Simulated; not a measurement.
# Zr2Si (I4/mcm, No. 140, 6 atoms in the cell; start mp-1278)

These are PBE (PAW) values and carry that method's errors.

Settings: plane-wave cutoff 520 eV, 14×14×14 k mesh, Fermi–Dirac smearing 0.05 eV, scalar-relativistic PAW data made under PBE.

Cell (relaxed at this level):

```
Zr2Si
1.0
   -3.31281     3.31281     2.65633
    3.31281    -3.31281     2.65633
    3.31281     3.31281    -2.65633
Zr Si
4 2
Direct
  0.15803   0.65803   0.81607
  0.84197   0.34197   0.18393
  0.65803   0.84197   0.50000
  0.34197   0.15803   0.50000
  0.75000   0.75000   0.00000
  0.25000   0.25000   0.00000
```

* **bulk modulus B0**: 127 GPa

Note: the bulk modulus is −V dP/dV from two relaxed cells at ±2 % in volume; the relaxation could not lower the start's symmetry, so the cell can be a saddle point above a distorted one.

Static lattice: no zero-point or thermal effects.

A start named mp-… is a Materials Project structure, which need not be a measured phase.

The program is an electronic-structure code.
